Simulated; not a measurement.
An input for CdF2:

Input:
```yaml
crystal:
  lattice:
    - [0.0, 2.7406173, 2.7406173]
    - [2.7406173, 0.0, 2.7406173]
    - [2.7406173, 2.7406173, 0.0]
  atoms:
    - { symbol: Cd, position: [0.0, 0.0, 0.0] }
    - { symbol: F, position: [0.25, 0.25, 0.25] }
    - { symbol: F, position: [0.75, 0.75, 0.75] }
basis:
  ecutwfc: 420
  ecutrho_ratio: 4
  xc_grid: 2
kpoints:
  mp_grid: { grid: [10, 10, 10] }
  band_path: { path: [VBM, CBM], npoints: 4 }
hamiltonian:
  xc: pbe
  dispersion: none
  pseudopotentials: { kind: paw }
scf:
  n_extra_bands: 8
  occupations: { method: fermi_dirac, width: 0.01 }
output:
  forces: true
  stress: true
  eigenvalues: true
```

Level of theory: PBE (plane waves to 420 eV, PAW). Scalar-relativistic, without spin–orbit coupling. Its k-point mesh 10×10×10, Fermi–Dirac width 0.01 eV.

**Question.** Write the closing report of this run, without the band table and long remarks, to eight decimals at most.

**Answer.** 
```
SCF converged after 6 iterations
Free energy (F): -9872.169224 eV
Harris-Foulkes:  -9872.169224 eV  (|F-HF|=9.71e-10)
Internal energy: -9872.169224 eV  (E = F + TS)
E sigma→0 (E₀):  -9872.169224 eV
Fermi energy:    7.152197 eV
--- Per-component energies (eV) ---
  E_band       = -505.329380
  E_kinetic    = 917.064807
  E_local      = -4338.247008  (includes V_loc(G=0)·N_el)
  E_nonlocal   = 183.930085
  E_hartree    = 1916.845983
  E_xc         = -334.808734
  E_vxc        = -424.103214  (∫ρ·V_xc dr)
  E_paw        = -4487.634476  (= ΣΔE_a)
  E_vpaw       = -677.670388  (= ΣTr[D̂ρ^β])
  E_aug_tail   = 0.004081  (compensation charges beyond the density's cutoff)
  E_ewald      = -3729.323963
  E_smearing   = 0.000000  (= −TS)
  E_closure    = 0.000000  (closes the sum)
  Σ components = -9872.169224   (vs F -9872.169224, Δ=0.00e0)
--- Forces (eV/Å), atoms counted from 1 ---
  atom   1  Cd    0.00000000     0.00000000     0.00000000
  atom   2  F     0.00000000    0.00000000     0.00000000
  atom   3  F      0.00000000     0.00000000    0.00000000
  max |Σ_I F_I| component: 4.63e-18 eV/Å
--- Stress (GPa, compression-positive) ---
        0.013785       0.000000       0.000000
       0.000000       0.013785       0.000000
       0.000000       0.000000       0.013785
  P = ⅓ Tr σ = 0.0138 GPa (0.138 kbar)
```

Cost: roughly 6 core-seconds.
